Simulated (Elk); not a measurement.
A self-consistent single point of Cu3Au (Pm-3m, 4 atoms in the cell) with Elk.

Computed with LDA (PW92), all-electron FP-LAPW, Elk's shipped species files, default APW+lo basis (Elk).

```yaml
crystal:
  lattice:
    - [3.80711, 0.00000, 0.00000]
    - [0.00000, 3.80711, 0.00000]
    - [0.00000, 0.00000, 3.80711]
  atoms:
    - { symbol: Cu, position: [0.00000, 0.50000, 0.50000] }
    - { symbol: Cu, position: [0.50000, 0.00000, 0.50000] }
    - { symbol: Cu, position: [0.50000, 0.50000, 0.00000] }
    - { symbol: Au, position: [0.00000, 0.00000, 0.00000] }
```

Reference input (self-consistent single point, DFT, PBE, all-electron FP-LAPW, Elk's shipped species files, default APW+lo basis): xctype = 20; rgkmax = 7; stype = 0; swidth = 0.00999582 Ha; ngridk = 9 9 9; rmtscf = 0.92. This run's input differs from it in these lines:

```diff
@@ -4,3 +4,3 @@
 xctype
-  20
+  3
```

Output, abridged:

```
│ Self-consistent loop started │
│ Loop number : 1 │
 total energy                :     -23951.7208950
│ Loop number : 2 │
 total energy                :     -23953.8453796
RMS change in Kohn-Sham potential (target) :   0.3616639414     (  0.1000000000E-05)
Absolute change in total energy (target)   :    2.124484596     (  0.1000000000E-03)
│ Loop number : 3 │
 total energy                :     -23963.8544561
RMS change in Kohn-Sham potential (target) :   0.2922860876     (  0.1000000000E-05)
Absolute change in total energy (target)   :    10.54019760     (  0.1000000000E-03)
│ Loop number : 4 │
   [... lines left out ...]
Absolute change in total energy (target)   :   0.1378936980E-02 (  0.1000000000E-03)
│ Loop number : 16 │
 total energy                :     -23994.8042862
RMS change in Kohn-Sham potential (target) :   0.3159898553E-06 (  0.1000000000E-05)
Absolute change in total energy (target)   :   0.3405399439E-03 (  0.1000000000E-03)
│ Loop number : 17 │
 total energy                :     -23994.8042927
RMS change in Kohn-Sham potential (target) :   0.1383536632E-06 (  0.1000000000E-05)
Absolute change in total energy (target)   :   0.7865767111E-04 (  0.1000000000E-03)
Convergence targets achieved

│ Loop number : 18 │

Energies :
 Fermi                       :     0.254294673432
 total energy                :     -23994.8042907

Density of states at Fermi energy :    26.62433105
 (states/Hartree/unit cell)

Estimated indirect band gap :   0.7608409103E-02
 from k-point     25 to k-point     13
Estimated direct band gap   :   0.9969411195E-02
 at k-point     23

Charges :
 core                        :    84.00000000
 valence                     :    82.00000000
 interstitial                :    4.963529054
 muffin-tins (core leakage)
  species :    1 (Cu)
   atom    1                 :    27.76353385     (  0.4809823883E-03)
   atom    2                 :    27.76353385     (  0.4809823883E-03)
   atom    3                 :    27.76353385     (  0.4809823883E-03)
  species :    2 (Au)
   atom    1                 :    77.74586940     (  0.3252027868E-03)
 total in muffin-tins        :    161.0364709
 total calculated charge     :    165.9797995
 total charge                :    166.0000000
 error                       :   0.2020045496E-01

│ Self-consistent loop stopped │
```

The run converged in 18 iterations. The count includes the last loop, which Elk runs after its targets are met. 

The starting cell comes from a database of computed structures (which also holds hypothetical and non-ambient phases and stackings), without a prior relaxation at this level. Its lattice was rescaled by a random factor within 2.5 % of one. Spin-orbit coupling is off. Spin polarisation is off. Values depend on the basis (sphere radii, cutoffs, local orbitals), which need not be converged. The log's line on a gap gives a spacing of levels on this mesh, which the program prints for metals too.

Cost on one core of a shared machine: roughly 40 s.
